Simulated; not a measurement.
A computed series for TiAl: response to strain

The parent structure is TiAl (space group P4/mmm, No. 123; relaxed with 0.1 eV smearing).

```
TiAl
1.0
    2.76616     0.00000     0.00000
    0.00000     2.76616     0.00000
    0.00000     0.00000     4.00209
Ti Al
1 1
Direct
  0.00000   0.00000   0.00000
  0.50000   0.50000   0.50000
```

Cartesian axes are those of the cell as printed.

Strains are applied to the cell and any free atomic positions relax.

All numbers come from LDA/PAW, spin-orbit coupling left out.

Candidates:
(a) uniaxial strain ε_zz = −1.00 %
(b) uniaxial strain ε_zz = −3.00 %
(c) uniaxial strain ε_zz = −0.50 %
(d) uniaxial strain ε_zz = −2.00 %

Notes on the quantities. energy relative to the base: free energy F.

Question: Order them by energy relative to the base, lowest first.

Answer: (c) uniaxial strain ε_zz = −0.50 % (+0.2 meV/atom), (a) uniaxial strain ε_zz = −1.00 % (+0.9 meV/atom), (d) uniaxial strain ε_zz = −2.00 % (+3.5 meV/atom), (b) uniaxial strain ε_zz = −3.00 % (+7.8 meV/atom)

No phonon test of stability was made. All final runs are without spin polarisation.
